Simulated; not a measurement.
**PbF2: response to strain**

Take PbF2 in the fluorite structure (space group Fm-3m, No. 225) as the base.

```cif
data_F8Pb4
_chemical_formula_sum 'Pb4 F8'
_space_group_name_H-M_alt 'Fm-3m'
_space_group_IT_number 225
_space_group_name_Hall '-F 4 2 3'
_cell_length_a 6.00075
_cell_length_b 6.00075
_cell_length_c 6.00075
_cell_angle_alpha 90.000
_cell_angle_beta 90.000
_cell_angle_gamma 90.000
loop_
_atom_site_label
_atom_site_type_symbol
_atom_site_symmetry_multiplicity
_atom_site_Wyckoff_symbol
_atom_site_fract_x
_atom_site_fract_y
_atom_site_fract_z
_atom_site_occupancy
Pb1 Pb 4 a 0.00000 0.00000 0.00000 1
F1 F 8 c 0.25000 0.25000 0.25000 1
```
(The calculation used a cell of 3 atoms; values per cell refer to that cell.)

Strains are applied to the cell and any free atomic positions relax.

Calculations: PBE, scalar-relativistic without spin-orbit coupling.

Notes on the quantities. energy relative to the base: free energy F.

```json
[
 {"change": "base", "energy relative to the base": "0 meV/atom", "band gap": "4.42 eV", "pressure": "0.00 GPa"},
 {"change": "isotropic strain −3.00 %", "energy relative to the base": "+34 meV/atom", "band gap": "4.40 eV", "pressure": "7.57 GPa"},
 {"change": "isotropic strain −2.50 %", "energy relative to the base": "+23 meV/atom", "band gap": "4.41 eV", "pressure": "6.06 GPa"},
 {"change": "isotropic strain −2.00 %", "energy relative to the base": "+15 meV/atom", "band gap": "4.41 eV", "pressure": "4.66 GPa"},
 {"change": "isotropic strain −1.50 %", "energy relative to the base": "+8.0 meV/atom", "band gap": "4.42 eV", "pressure": "3.36 GPa"},
 {"change": "isotropic strain −1.00 %", "energy relative to the base": "+3.5 meV/atom", "band gap": "4.42 eV", "pressure": "2.16 GPa"},
 {"change": "isotropic strain −0.50 %", "energy relative to the base": "+0.9 meV/atom", "band gap": "4.42 eV", "pressure": "1.04 GPa"},
 {"change": "isotropic strain +0.50 %", "energy relative to the base": "…", "band gap": "4.42 eV", "pressure": "…"},
 {"change": "isotropic strain +1.50 %", "energy relative to the base": "+7.1 meV/atom", "band gap": "4.40 eV", "pressure": "-2.67 GPa"},
 {"change": "isotropic strain +2.50 %", "energy relative to the base": "+19 meV/atom", "band gap": "4.37 eV", "pressure": "-4.13 GPa"}
]
```

**Question.** What belongs in the blanks?

**Answer.** 
- isotropic strain +0.50 %, energy relative to the base: +0.8 meV/atom
- isotropic strain +0.50 %, pressure: -0.96 GPa

With Pb present, leaving out spin-orbit coupling can change the band edges. Semilocal Kohn–Sham gaps tend to fall short of experiment. Stability against distortions was not tested.
